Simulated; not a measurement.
Base system: AlAs in the zinc blende structure (space group F-43m, No. 216; a = 5.674 Å). Axes: x, y, z lie along the cube axes.

The values are results of PBEsol, PAW, 420 eV (no SOC), earlier PAW set, not measurements.

It is then changed as follows: every lattice vector is shortened by 1.79 %; the atoms relax in the strained cell.

Problem. Predict the stress tensor and what it implies for the stiffness.

Solution. Stress of the strained cell less that of the base (GPa, compression positive):
```
   4.39    0.00    0.00
   0.00    4.39    0.00
   0.00    0.00    4.39
```

Then B = −ΔP/(ΔV/V₀) with ΔV/V₀ = -0.0527 gives secant stiffness values (nonlinear terms included at this strain): B ≈ 83 GPa.

As a check, the harmonic strain energy −½ V₀ Δσ:ε is 17 meV/atom; the computed energy rise is 16 meV/atom.

No phonon test of stability was made.
